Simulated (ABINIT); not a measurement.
## A self-consistent single point of a sheet of SnS2 (3 atoms in the cell) with ABINIT

Computed with PBE, norm-conserving pseudopotentials (PseudoDojo nc-sr-05 PBE standard) (plane waves; ABINIT).

This input was run:

```
# SnS2, PseudoDojo nc-sr-05 PBE standard
pp_dirpath "./"
pseudos "Sn.upf, S.upf"
acell 3*1.0
rprim
         6.8512171503    0.0000000075    0.0000000000
        -3.4256085817    5.9333280953    0.0000000000
         0.0000000000    0.0000000000   32.0049666748
natom 3
ntypat 2
znucl 50 16
typat 1 2 2
xred
         0.0000000000    0.0000000000    0.5000000000
         0.3333333333    0.6666666667    0.5866870000
         0.6666666667    0.3333333333    0.4133130000
ecut 36 Ha
occopt 7
tsmear 0.1 eV
nband 18
kptopt 1
ngkpt 5 5 1
nshiftk 1
shiftk 0 0 0
nstep 80
toldfe 1.0e-09
diemac 10
prtwf 0
prtden 0
enunit 1
```

Output (repeated stretches shortened):

```
 Symmetries : space group P-3 m 1 (#164); Bravais hP (primitive hexag.)

 -outvars: echo values of preprocessed input variables --------
            acell      1.0000000000E+00  1.0000000000E+00  1.0000000000E+00 Bohr
           diemac      1.00000000E+01
             ecut      3.60000000E+01 Hartree
           enunit           1
              ixc     -101130
         kptrlatt        5    0    0      0    5    0      0    0    1
          kptrlen      3.42560858E+01
            natom           3
            nband          18
            ngfft          40      40     180
             nkpt           5
            nstep          80
             nsym          12
           ntypat           2
           occopt           7
            rprim      6.8512171503E+00  7.5000000000E-09  0.0000000000E+00
                      -3.4256085817E+00  5.9333280953E+00  0.0000000000E+00
                       0.0000000000E+00  0.0000000000E+00  3.2004966675E+01
          spgroup         164
           toldfe      1.00000000E-09 Hartree
           tsmear      3.67493254E-03 Hartree
            typat      1  2  2
             xred      0.0000000000E+00  0.0000000000E+00  5.0000000000E-01
                       3.3333333333E-01  6.6666666667E-01  5.8668700000E-01
                       6.6666666667E-01  3.3333333333E-01  4.1331300000E-01
            znucl       50.00000   16.00000

== DATASET  1 ==================================================================

 Real(R)+Recip(G) space primitive vectors, cartesian coordinates (Bohr,Bohr^-1):
 R(1)=  6.8512172  0.0000000  0.0000000  G(1)=  0.1459595  0.0842697  0.0000000
 R(2)= -3.4256086  5.9333281  0.0000000  G(2)= -0.0000000  0.1685395  0.0000000
 R(3)=  0.0000000  0.0000000 32.0049667  G(3)=  0.0000000  0.0000000  0.0312452
 Unit cell volume ucvol=  1.3010185E+03 bohr^3
 Angles (23,13,12)=  9.00000000E+01  9.00000000E+01  1.20000000E+02 degrees

 getcut: wavevector=  0.0000  0.0000  0.0000  ngfft=  40  40 180
         ecut(hartree)=     36.000   => boxcut(ratio)=   2.08228

12 -101130 3 -1 1640                          pspcod,pspxc,lmax,lloc,mmax
     nproj     2     2     2     2

12 -101130 2 -1 1148                          pspcod,pspxc,lmax,lloc,mmax
     nproj     2     2     2     0

   1.90510918E+03                                ecore*ucvol(ha*bohr**3)

_setup2: Arith. and geom. avg. npw (full set) are   13425.960   13425.945

--- !BeginCycle
solver: {iscf: 7, nstep: 80, nline: 4, wfoptalg: 0, }
tolerances: {toldfe: 1.00E-09, }
...

     iter   Etot(hartree)      deltaE(h)  residm     vres2
 ETOT  1  -99.357572302706    -9.936E+01 3.662E-01 5.157E+03
 ETOT  2  -100.78539280771    -1.428E+00 4.191E-02 1.954E+03
 ETOT  3  -100.87603057455    -9.064E-02 1.993E-03 3.533E+02
 ETOT  4  -100.88036899238    -4.338E-03 6.091E-04 2.105E+02
 ETOT  5  -100.88148633360    -1.117E-03 8.349E-05 1.610E+02
 ETOT  6  -100.88242898163    -9.426E-04 8.947E-05 1.089E+02
   [... 9 lines left out ...]
 ETOT 16  -100.88352024076    -8.839E-09 3.183E-08 5.329E-03
 ETOT 17  -100.88352024202    -1.264E-09 6.025E-08 2.181E-03
 ETOT 18  -100.88352024366    -1.643E-09 7.413E-09 5.629E-04
 ETOT 19  -100.88352024371    -4.283E-11 2.394E-09 2.767E-04
 ETOT 20  -100.88352024372    -1.205E-11 2.262E-09 9.179E-05

 At SCF step   20, etot is converged :
  for the second time, diff in etot=  1.205E-11 < toldfe=  1.000E-09

 Cartesian components of stress tensor (hartree/bohr^3)
  sigma(1 1)= -5.62156763E-05  sigma(3 2)=  0.00000000E+00
  sigma(2 2)= -5.62156764E-05  sigma(3 1)=  0.00000000E+00
  sigma(3 3)= -3.28430257E-05  sigma(2 1)=  9.87807660E-15

 ----iterations are completed or convergence reached----

 reduced coordinates (array xred) for    3 atoms
       0.000000000000      0.000000000000      0.500000000000
       0.333333333333      0.666666666667      0.586687000000
       0.666666666667      0.333333333333      0.413313000000
 cartesian forces (eV/Angstrom) at end:
    1     -0.00000000000000     0.00000000000000     0.00000000000000
    2      0.00000000000000    -0.00000000000000     0.39734204111667
    3     -0.00000000000000     0.00000000000000    -0.39734204111667
 frms,max,avg= 1.8730883E-01 3.9734204E-01   0.000E+00  0.000E+00  0.000E+00 e/A
 length scales=  1.000000000000  1.000000000000  1.000000000000 bohr
              =  0.529177208590  0.529177208590  0.529177208590 angstroms
 Fermi (or HOMO) energy (eV) =  -2.89579   Average Vxc (eV)=  -3.98397
 Eigenvalues (   eV  ) for nkpt=   5  k points:
 kpt#   1, nband= 18, wtk=  0.04000, kpt=  0.0000  0.0000  0.0000 (reduced coord)
 -24.42522  -24.42522  -24.37966  -24.35103  -24.35103  -17.25071  -15.40497   -8.54417
  -4.52483   -4.09154   -4.09154   -3.69080   -3.69080   -0.98491    0.31414    1.92703
   1.92703    2.68351
 prteigrs : prtvol=0 or 1, do not print more k-points.

--- !EnergyTerms
comment             : Components of total free energy in Hartree
kinetic             :  5.51039837689007E+01
hartree             :  1.80146782285000E+02
xc                  : -2.84191711722171E+01
Ewald energy        :  1.01409161662867E+02
psp_core            :  1.46432134658841E+00
local_psp           : -3.74063336792015E+02
non_local_psp       : -3.65252613428429E+01
internal            : -1.00883520243719E+02
'-kT*entropy'       : -3.38760706895053E-18
total_energy        : -1.00883520243719E+02
total_energy_eV     : -2.74518019449991E+03
band_energy         : -1.39051478032202E+01
...

-Cartesian components of stress tensor (GPa)         [Pressure=  1.4247E+00 GPa]
- sigma(1 1)= -1.65392202E+00  sigma(3 2)=  0.00000000E+00
- sigma(2 2)= -1.65392202E+00  sigma(3 1)=  0.00000000E+00
- sigma(3 3)= -9.66275015E-01  sigma(2 1)=  2.90622998E-10

 Calculation completed.
```

The run converged in 20 iterations.

The starting cell was generated: these elements placed on a structure prototype, without a prior relaxation; it need not be a known phase or ordering of this composition. Its lattice was rescaled in the plane by a random factor within 2.5 % of one.

Cost on one core of a shared machine: roughly 90 s.
